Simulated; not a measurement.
The starting structures come from a database of crystals and need not be the phases stable at ambient conditions.

By PBEsol, the system below comes out a metal.

Without scattering a metal conducts by its projected Fermi surface.

Consider the following.

```yaml
crystal:
  lattice:
    - [3.38244, 0.00000, 0.00000]
    - [0.00000, 3.90932, 0.00000]
    - [1.69122, 1.95466, 2.10787]
  atoms:
    - { symbol: Sn, position: [0.00000, 0.00000, 0.00000] }
```

Space group of this cell: Immm. The cell is taken as given; by PBEsol its mean pressure is -2.6 GPa.

The current flows along the normal of the first two printed cell vectors. No spin-orbit coupling; the value is a mean over 0.1 eV about the Fermi level.

**Question.** Give the ballistic conductance per area that PBEsol yields.

**Answer.** 1.2 × 10¹⁵ S/m² for both spins.
